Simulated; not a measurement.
## A computed series for BaTiO3: carrier doping

Start from BaTiO$_{3}$ (space group P4mm, No. 99; a = 3.9722 Å, c = 4.1130 Å).

Carriers are added at fixed cell with a uniform background; the Fermi–Dirac width is that of 300 K.

All numbers come from DFT with r2SCAN, PAW potentials and a 500 eV plane-wave cutoff, scalar-relativistic without spin-orbit coupling.

Notes on the quantities. Fermi level from band edge: Fermi level relative to the doped band's edge (positive inside the band; to 0.05 eV).

```json
[
 {"change": "undoped", "gap between the host's bands": "2.23 eV", "Fermi level from band edge": "–", "largest internal atomic displacement": "–"},
 {"change": "electrons 2.0×10^21 cm⁻³", "gap between the host's bands": "[?]", "Fermi level from band edge": "+0.35 eV", "largest internal atomic displacement": "0.015 Å"},
 {"change": "electrons 3.0×10^21 cm⁻³", "gap between the host's bands": "2.42 eV", "Fermi level from band edge": "+0.30 eV", "largest internal atomic displacement": "0.045 Å"},
 {"change": "electrons 1.0×10^22 cm⁻³", "gap between the host's bands": "2.90 eV", "Fermi level from band edge": "+0.65 eV", "largest internal atomic displacement": "0.128 Å"},
 {"change": "electrons 2.0×10^22 cm⁻³", "gap between the host's bands": "3.63 eV", "Fermi level from band edge": "+1.10 eV", "largest internal atomic displacement": "0.128 Å"},
 {"change": "holes 2.0×10^21 cm⁻³", "gap between the host's bands": "2.36 eV", "Fermi level from band edge": "+0.20 eV", "largest internal atomic displacement": "0.006 Å"},
 {"change": "holes 3.0×10^21 cm⁻³", "gap between the host's bands": "2.40 eV", "Fermi level from band edge": "+0.25 eV", "largest internal atomic displacement": "0.006 Å"},
 {"change": "holes 1.0×10^22 cm⁻³", "gap between the host's bands": "2.56 eV", "Fermi level from band edge": "[?]", "largest internal atomic displacement": "0.015 Å"},
 {"change": "holes 2.0×10^22 cm⁻³", "gap between the host's bands": "2.72 eV", "Fermi level from band edge": "+0.45 eV", "largest internal atomic displacement": "0.043 Å"}
]
```

### Question
Some entries are withheld; estimate them.

### Answer

- electrons 2.0×10^21 cm⁻³, gap between the host's bands: 2.37 eV
- holes 1.0×10^22 cm⁻³, Fermi level from band edge: +0.35 eV

Charged cell with a jellium background: band edges are those of the host's band count, energies are not comparable with the neutral cell, and many-body gap narrowing is missing. Stability against distortions to lower symmetry was not tested. All final runs are without spin polarisation.
